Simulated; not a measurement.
## Band edges of rocksalt SrO (Fm-3m) under biaxial stress in the (001) plane

Cell and atoms are relaxed with PBEsol to each stress (compression positive); bands and masses by PBE, rigid bands (plane waves, PAW, scalar-relativistic). Strains are changes of length against the unloaded cell.

```yaml
crystal:
  lattice:
    - [0.00000, 2.56121, 2.56121]
    - [2.56121, 0.00000, 2.56121]
    - [2.56121, 2.56121, 0.00000]
  atoms:
    - { symbol: Sr, position: [0.00000, 0.00000, 0.00000] }
    - { symbol: O, position: [0.50000, 0.50000, 0.50000] }
```

```json
[
 {"stress (GPa)": "-5.40", "strain [001] (%)": "-1.61", "strain [100] (%)": "3.27", "gap (eV)": "3.105", "mₑ* [001]": "1.21", "mₑ* [100]": "0.42", "mₕ* [001]": "0.39", "mₕ* [100]": "6.2"},
 {"stress (GPa)": "-3.60", "strain [001] (%)": "-1.01", "strain [100] (%)": "1.99", "gap (eV)": "3.180", "mₑ* [001]": "1.16", "mₑ* [100]": "0.42", "mₕ* [001]": "0.42", "mₕ* [100]": "5.1"},
 {"stress (GPa)": "-1.80", "strain [001] (%)": "-0.48", "strain [100] (%)": "0.92", "gap (eV)": "3.248", "mₑ* [001]": "0.85", "mₑ* [100]": "0.44", "mₕ* [001]": "0.57", "mₕ* [100]": "2.8"},
 {"stress (GPa)": "0", "strain [001] (%)": "0", "strain [100] (%)": "0", "gap (eV)": "3.308", "mₑ* [001]": "0.52", "mₑ* [100]": "0.52", "mₕ* [001]": "1.36", "mₕ* [100]": "1.36"},
 {"stress (GPa)": "1.80", "strain [001] (%)": "0.45", "strain [100] (%)": "-0.82", "gap (eV)": "3.272", "mₑ* [001]": "0.43", "mₑ* [100]": "0.57", "mₕ* [001]": "3.3", "mₕ* [100]": "0.96"},
 {"stress (GPa)": "3.60", "strain [001] (%)": "0.86", "strain [100] (%)": "-1.56", "gap (eV)": "3.237", "mₑ* [001]": "0.41", "mₑ* [100]": "0.58", "mₕ* [001]": "4.8", "mₕ* [100]": "0.87"},
 {"stress (GPa)": "5.40", "strain [001] (%)": "1.26", "strain [100] (%)": "-2.24", "gap (eV)": "3.206", "mₑ* [001]": "0.41", "mₑ* [100]": "0.58", "mₕ* [001]": "5.0", "mₕ* [100]": "0.84"}
]
```

[001] is the normal of the loaded plane; [010] strains as [100]. Masses are conductivity masses at 300 K in electron masses.

Task: From the two loads next to zero, find the biaxial modulus and the ratio of out-of-plane to in-plane strain.

Result: Between -1.80 and 1.80 GPa the strain along [100] changes by -1.74 % and that along [001] by 0.93 %. The modulus is 3.60/0.0174 = 210 GPa and the ratio of the strains 0.53 (PBEsol, atoms relaxed). For a cubic (001) plane the ratio is 2C₁₂/C₁₁ and the modulus C₁₁ + C₁₂ − 2C₁₂²/C₁₁, which gives C₁₁ ≈ 184 GPa and C₁₂ ≈ 49 GPa.

Task: Is the response still linear at the largest tension?

Result: The modulus predicts 2.61 % at -5.40 GPa; the table has 3.27 %, so the crystal is softer there.

Task: How fast does the gap move on either side of zero load?

Result: Under tension, (3.248 − 3.308) eV over -1.80 GPa = 33 meV/GPa, or about -6.5 eV per unit strain; under compression, (3.237 − 3.308) eV over 3.60 GPa = -20 meV/GPa, or about 4.6 eV per unit strain. The two slopes part by 53 meV/GPa; gaps are resolved to about 0.01 eV, which allows 8 meV/GPa, so they differ, even in sign: the gap has a turning point near zero load.

Task: Take the carrier density and the relaxation time as fixed, so that ρ ∝ m*. What gauge factor (Δρ/ρ)/ε follows for current along [100] at the loads next to zero?

Result: electrons at -1.80 GPa: (0.44/0.52 − 1)/0.0092 ≈ -17; holes at -1.80 GPa: (2.8/1.36 − 1)/0.0092 ≈ 120; holes at 1.80 GPa: (0.96/1.36 − 1)/-0.0082 ≈ 36. These are means over a finite load; the small-strain gauge factor differs, most where the load has already emptied the upper valleys or bands. Carriers and loads whose mass moves by under 12 % aren't resolved and aren't listed. The change of shape, which adds a term of order 1 to 2, and that of the scattering between valleys or bands are left out.

Masses are those of dilute carriers in rigid bands with one relaxation time, without polarons. Third decimals of gaps are kept for the arithmetic. Spin-orbit coupling is left out; it splits the top of the valence band and so changes the gap and its response. Every relaxation keeps the rocksalt phase (space group I4/mmm under this load), so a transition, a distortion that breaks the symmetry or fracture can't show.
